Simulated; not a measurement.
Consider Be vacancy in BeS (F-43m), charge state -2. Method: PBE, PAW (plane waves to 420 eV).

64-site cell at the relaxed PBE lattice, a 2×2×2 k-point mesh shifted by half a step, smearing 0.01 eV, spin-restricted, no finite-size correction. Energies are static. The charge state is imposed; whether it is stable for some Fermi level was not computed. Forms of the defect that were not tried may lie lower.

The only route run: a nearby Be atom hops onto the vacant site; the atom moves 3.36 Å along (0.00, 0.49, -0.49) of the unit cell; the moving atom starts with neighbours S at 2.04, S at 2.13, 2 S at 2.14 Å and ends with S at 2.04, S at 2.13, 2 S at 2.14 Å. Its barrier is 1.57 eV. The saddle point's order was not checked, and it lies on a symmetry element of the cell, where a band can be held. The defect has 12 equivalent sites to jump to, 3.45 Å away. Attempt frequency: take 10 THz as a typical guess.

**Question.** Estimate the defect's diffusion coefficient at 400 K, how far it wanders in 1 min, and how much an error of 0.1 eV in the barrier would matter.

**Answer.** kT = 0.0345 eV, so each jump happens at Γ = ν exp(−E/kT) = 1.0e13 × exp(−45.55) ≈ 1.7e-07 s⁻¹. For uncorrelated jumps in a cubic host D = z λ² Γ / 6 = 12 × (3.45e-8 cm)² × 1.7e-07 / 6 ≈ 4.0e-22 cm²/s. The root-mean-square distance is √(6Dt) ≈ 0.004 nm, less than one jump, so the defect is frozen in. An error of 0.1 eV changes D by a factor exp(0.1/kT) ≈ 18, and the distance by its square root. This is the isolated defect's own diffusivity; trapping, its concentration and zero-point motion are left out.
